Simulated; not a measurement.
Worked example: self-consistent single point of ZnSe (R3m, 2 atoms in the cell) in the unnamed code.

Method of the run: LDA (PW92), default PAW files made with PBE (plane waves; the unnamed code).

The change in words: lattice scaled by 0.98; basis.ecutrho_ratio: default → 8. Reference geometry:
```
ZnSe
1.0
    0.00000     2.82083     2.82083
    2.82083     0.00000     2.82083
    2.82083     2.82083     0.00000
Zn Se
1 1
Direct
  0.00512   0.00512   0.00512
  0.25000   0.25000   0.25000
```

Reference input (self-consistent single point, DFT, LDA (PW92), plane waves, default PAW files made with PBE): basis.ecutwfc = 30.9 Ry; kpoints.mp_grid.grid = 8 8 8; hamiltonian.xc = lda; hamiltonian.pseudopotentials = {kind: paw} (the program's default PAW files); scf.occupations.method = fermi_dirac; scf.occupations.width = 0.0007 Ry. This run's input differs from it in these lines:

Unnamed-code input:
```diff
@@ -2,10 +2,11 @@
   lattice:
-    - [0.00000000, 2.82082500, 2.82082500]
-    - [2.82082500, 0.00000000, 2.82082500]
-    - [2.82082500, 2.82082500, 0.00000000]
+    - [0.00000000, 2.76440800, 2.76440800]
+    - [2.76440800, 0.00000000, 2.76440800]
+    - [2.76440800, 2.76440800, 0.00000000]
   atoms:
-    - { symbol: Zn, position_ang: [0.02886832, 0.02886832, 0.02886832] }
-    - { symbol: Se, position_ang: [1.41041250, 1.41041250, 1.41041250] }
+    - { symbol: Zn, position_ang: [0.02829095, 0.02829095, 0.02829095] }
+    - { symbol: Se, position_ang: [1.38220400, 1.38220400, 1.38220400] }
 basis:
   ecutwfc: 30.9 Ry
+  ecutrho_ratio: 8
 kpoints:
```

Output (repeated stretches shortened):

```
SCF iter   1: F=—  HF=-8630.839588 eV  |F-HF|=—  |Δ(HF+E_count)|=         —  Δρ=5.36e-3  dr2=6.53e-3  ethr=1.77e-3  ⟨swp⟩=6.0  Hψ=6266  notcnv=0
all-band conjugate gradients solve this SCF's bands
preconditioner: auto → none
SCF iter   2: F=—  HF=-8630.837557 eV  |F-HF|=—  |Δ(HF+E_count)|=   2.03e-3  Δρ=2.02e-3  dr2=8.56e-4  ethr=2.33e-5  ⟨swp⟩=2.1  Hψ=2483  notcnv=0
SCF iter   3: F=—  HF=-8630.837444 eV  |F-HF|=—  |Δ(HF+E_count)|=   1.13e-4  Δρ=1.48e-3  dr2=4.02e-4  ethr=3.06e-6  ⟨swp⟩=2.0  Hψ=1957  notcnv=0
SCF iter   4: F=—  HF=-8630.837334 eV  |F-HF|=—  |Δ(HF+E_count)|=   1.10e-4  Δρ=2.46e-4  dr2=1.90e-5  ethr=1.44e-6  ⟨swp⟩=2.0  Hψ=1950  notcnv=0
SCF iter   5: F=—  HF=-8630.837327 eV  |F-HF|=—  |Δ(HF+E_count)|=   7.73e-6  Δρ=2.06e-5  dr2=1.87e-7  ethr=6.78e-8  ⟨swp⟩=2.0  Hψ=1701  notcnv=0
SCF iter   6: F=-8630.837326 eV  HF=-8630.837326 eV  |F-HF|=2.70e-8  |Δ(HF+E_count)|=   5.34e-8  Δρ=4.75e-6  dr2=5.53e-9  ethr=3.57e-10  ⟨swp⟩=6.0  Hψ=5490  notcnv=0
SCF 1 converged in 6 iterations: F = -8630.837326 eV  dr2 = 5.53e-9
Free energy (F): -8630.837326 eV
Internal energy: -8630.837326 eV  (E = F + TS)
E sigma→0 (E₀):  -8630.837326 eV
Fermi energy:    8.204765 eV
--- Forces (eV/Å), atoms counted from 1 ---
  atom   1  Zn    -0.21048721    -0.21048721    -0.21048721
  atom   2  Se     0.21048486     0.21048486     0.21048486
--- Stress (GPa, compression-positive) ---
        1.658474       0.834632       0.834632
        0.834632       1.658474       0.834632
        0.834632       0.834632       1.658474
  P = ⅓ Tr σ = 1.6585 GPa (16.585 kbar)
  The stress holds the Pulay correction. Without it, at fixed plane waves, as pw.x and ABINIT print it: P = 1.6063 GPa
```

The run converged in 6 iterations. Against the reference run the free energy falls by 4.5 meV/atom, the pressure goes from -2.53 to 1.66 GPa, the largest force goes from 0.303 to 0.365 eV/Å and the gap on the mesh goes from 1.055 to 1.306 eV.

The starting cell has typed, rounded lattice constants, without a prior relaxation at this level. Its lattice was rescaled by up to half a per cent. One atom was moved a little off its site on purpose. For this run, on top of that: lattice scaled by 0.98. The unnamed code's pressure includes its estimate of the finite-basis (Pulay) stress.
